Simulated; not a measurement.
Input and output of a self-consistent single point for a (100) slab of La (cut from a parent of space group no. 194; 12 atoms in the cell) (unnamed code).

Method of the run: PBE, PAW files (plane waves; the unnamed code).

```
La
1.0
    3.82213     0.00000     0.00000
    0.00000    12.12314     0.00000
    0.00000     0.00000    18.76720
La
12
Direct
  0.75000   0.00000   0.32482
  0.75000   0.50000   0.32482
  0.25000   0.25000   0.38321
  0.25000   0.75000   0.26642
  0.25000   0.00000   0.50000
  0.25000   0.50000   0.50000
  0.75000   0.25000   0.55839
  0.75000   0.75000   0.44161
  0.75000   0.00000   0.67518
  0.75000   0.50000   0.67518
  0.25000   0.25000   0.73358
  0.25000   0.75000   0.61679
```

Reference input (self-consistent single point, DFT, PBE, plane waves, PAW files): kpoints.mp_grid.grid = 6 2 1; hamiltonian.xc = pbe; hamiltonian.pseudopotentials = {kind: paw} (the program's default PAW files); scf.occupations.method = fermi_dirac; scf.occupations.width = 0.01 Ry. This run's input differs from it in these lines:

```diff
@@ -28,4 +28,4 @@
   occupations:
-    method: fermi_dirac
-    width: 0.01 Ry
+    method: cold
+    width: 0.0073 Ry
 output:
```

The program printed (abridged):

```
SCF iter   1: F=—  HF=-75007.822715 eV  |F-HF|=—  |Δ(HF+E_count)|=         —  Δρ=2.26e-2  dr2=9.01e1  ethr=3.10e-3  ⟨swp⟩=9.0  Hψ=3636  notcnv=0
all-band conjugate gradients solve this SCF's bands
preconditioner: auto → LDOS
SCF iter   2: F=—  HF=-75001.297712 eV  |F-HF|=—  |Δ(HF+E_count)|=    6.53e0  S|Δr|=    0.00e0  Δρ=2.01e-2  dr2=4.29e1  ethr=3.10e-3  ⟨swp⟩=11.5  Hψ=3269  notcnv=0  defer=33
   [... lines left out ...]
SCF iter  11: F=—  HF=-74999.220470 eV  |F-HF|=—  |Δ(HF+E_count)|=   1.37e-6  S|Δr|=    0.00e0  Δρ=7.50e-6  dr2=1.23e-6  ethr=2.34e-8  ⟨swp⟩=2.1  Hψ=735  notcnv=0  defer=25
SCF iter  12: F=—  HF=-74999.220470 eV  |F-HF|=—  |Δ(HF+E_count)|=   4.68e-7  S|Δr|=    0.00e0  Δρ=2.96e-6  dr2=2.71e-7  ethr=9.32e-10  ⟨swp⟩=3.1  Hψ=1093  notcnv=0  defer=25
SCF iter  13: F=-74999.220470 eV  HF=-74999.220470 eV  |F-HF|=6.47e-8  |Δ(HF+E_count)|=   5.79e-8  S|Δr|=    0.00e0  Δρ=1.13e-6  dr2=8.60e-8  ethr=7.58e-11  ⟨swp⟩=31.8  Hψ=5257  notcnv=0
SCF 1 converged in 13 iterations: F = -74999.220470 eV  dr2 = 8.60e-8
Stability not checked (fill_not_monotonic)
Free energy (F): -74999.220470 eV
Internal energy: -74999.226840 eV  (E = F + TS)
E sigma→0 (E₀):  -74999.222593 eV
Entropy (-TS):   0.006370 eV (0.531 meV/atom)
Fermi energy:    4.308148 eV
--- Forces (eV/Å), atoms counted from 1 ---
  atom   1  La     0.00000000    -0.07148933     0.12149190
  atom   2  La    -0.00000000     0.07148933     0.12149190
  atom   3  La     0.00000000     0.00000000     0.20686108
  atom   4  La     0.00000000    -0.00000000     0.30137068
   [... lines left out ...]
  atom  12  La    -0.00000000    -0.00000000    -0.20686108
--- Stress (GPa, compression-positive) ---
       -1.321564       0.000000      -0.000000
        0.000000      -0.992161      -0.000000
       -0.000000      -0.000000      -0.912899
  P = ⅓ Tr σ = -1.0755 GPa (-10.755 kbar)
  The stress holds the Pulay correction. Without it, at fixed plane waves, as pw.x and ABINIT print it: P = -1.0779 GPa
```

The run converged in 13 iterations. Against the reference run the free energy goes up by 58.3 meV/atom and the largest force goes from 0.263 to 0.301 eV/Å.

The starting cell comes from a database of computed structures (which also holds hypothetical and non-ambient phases and stackings), without a prior relaxation at this level. The slab is cut from that crystal, and its faces are unrelaxed. Its lattice was rescaled in the plane by a random factor within 2.5 % of one.

Cost on one core of a shared machine: roughly 60 s.

Keys are those of the unnamed code.
